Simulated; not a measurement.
## What a P vacancy does to MoP

Base system: a 20-atom supercell of MoP (space group P-6m2, No. 187; a = 3.2064 Å, c = 3.1740 Å) at its relaxed geometry.

The change: one P atom is removed, atoms relaxed at fixed cell.

The values are results of PBEsol (plane waves to 420 eV, PAW, scalar-relativistic without spin-orbit coupling), earlier PAW set, not measurements. Γ-centred 6×6×5 mesh, Fermi–Dirac width 0.05 eV.

- Pressure = -4.3 GPa (base 0.0 GPa)
- Energy gained by relaxation = 0.16 eV
- Largest displacement of a host atom from its site in the perfect cell = 0.07 Å
- Mean distance from the defect site to its nearest host atoms = 2.46 Å (base 2.44 Å)

Cost of the whole job for the changed cell (relaxation, final SCF and bands): about 20 core-minutes (a rough figure).

In so small a cell the defect repeats every few ångströms: this is an ordered compound, not a dilute defect. The other atoms started on their perfect-crystal sites, and the defect cell has no symmetry (P1) before or after relaxation. The final runs are not spin-polarised. An odd electron count without spin: Mo10P9. The defect cell is not spin-polarised.

The program is an electronic-structure code.
